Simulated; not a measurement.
## Element substitutions in LaWN3

Consider LaWN$_{3}$ (space group R-3c, No. 167; a = 5.633 Å, c = 13.617 Å (hexagonal axes); a cell from a computed database, its experimental status unchecked).

Each row replaces one element on all its sites; cell and atoms are relaxed.

Calculations: PBEsol, PAW, 420 eV (spin-orbit coupling left out).

| variant | density | shortest interatomic distance |
|---|---|---|
| base | 9.71 g/cm³ | 2.003 Å |
| W → Os | (withheld) | (withheld) |
| N → C | 8.72 g/cm³ | 2.054 Å |
| N → F | 8.93 g/cm³ | 2.267 Å |

Problem. Complete the table.

Solution. 
- W → Os, density: 10.39 g/cm³
- W → Os, shortest interatomic distance: 1.960 Å

Stability against distortions was not tested. As relaxed here, LaWC3 and LaWF3 are hypothetical phases, not in the database extracts checked. For LaOsN3 in this form, whether it has been made was not checked. No Hubbard U is applied, and correlation can decide whether such a compound is a metal. The final runs are not spin-polarised. LaWF3 changed shape or symmetry markedly on relaxing and may have left the parent's structure type. LaWC3 has a high density of states at the Fermi level and may be magnetic at this level.
